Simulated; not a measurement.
Start from PtS2 in the CdI2 type structure (space group P-3m1, No. 164; layered; relaxed with 0.1 eV smearing).

```
PtS2
1.0
    3.55953     0.00000     0.00000
   -1.77976     3.08264     0.00000
    0.00000     0.00000     4.38247
Pt S
1 2
Cartesian
  0.00000   0.00000   0.00000
  0.00000   2.05509   1.18922
  1.77976   1.02755   3.19324
```

The values are results of PBEsol-D3(BJ)/PAW, no SOC, not measurements.

For the base:

```
Property    Value
--------  -------
Pressure  0.0 GPa
Band gap     zero
```

It is then changed as follows: an isotropic linear strain of −0.50 %; the atoms relax in the strained cell.

Question: What happens to the pressure, energy relative to the base, largest internal atomic displacement and band gap?

Answer: The pressure (mean of the normal stresses, compression positive) goes from zero to 1.7 GPa; the energy increases by 1.2 meV/atom; the largest internal atomic displacement amounts to 0.012 Å; the band gap remains zero.

No phonon test of stability was made. The final runs are not spin-polarised. PBEsol-D3(BJ) pulls the layers much too close together here: c relaxes to 4.38 Å, from a start at 5.04 Å that is near the real crystal's. The zero gap and the response to strain belong to this collapsed structure; real PtS2 is a semiconductor.
